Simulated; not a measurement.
Take ZnCu$_{2}$SnS$_{4}$ (space group I-4, No. 82; a = 5.4685 Å, c = 10.9351 Å) as the base. Axes: x, y, z lie along a, b, c of the conventional cell.

(Cell as relaxed with PBE.)

Levels (PAW, earlier PAW set): PBE (420 eV, without spin-orbit coupling); r2SCAN (500 eV, without spin-orbit coupling).

Each level relaxes its own structure.

```json
[
 {"base": "volume per atom", "PBE": "20.44 Å³", "r2SCAN": "19.83 Å³"},
 {"base": "lattice parameter a", "PBE": "5.468 Å", "r2SCAN": "5.414 Å"},
 {"base": "band gap", "PBE": "zero", "r2SCAN": "0.47 eV"}
]
```

Modification: biaxial strain +0.88 %, plane normal [001], relaxed out of plane (Cartesian); in-plane vectors clamped, the third vector and the atoms free.

```csv
quantity,PBE,r2SCAN
band gap,zero,0.43 eV
energy relative to the base (free energy F),+0.8 meV/atom,+0.8 meV/atom
"pressure (mean of the normal stresses, compression positive)",-0.5 GPa,-0.5 GPa
shortest interatomic distance,2.323 Å,2.306 Å
```

They disagree on the band gap; PBE's shortest interatomic distance lies 0.0176 Å above r2SCAN's (0.8 %); the two agree on the energy relative to the base and pressure. Neither level is exact; r2SCAN is the comparison here, not a measurement.

Whether these cells are dynamically stable was not tested. The final runs are not spin-polarised. Gaps under 0.05 eV, about the width of the smearing, are given as zero. A zero or small gap of ZnCu2SnS4 can be the functional's error rather than a property of the material.
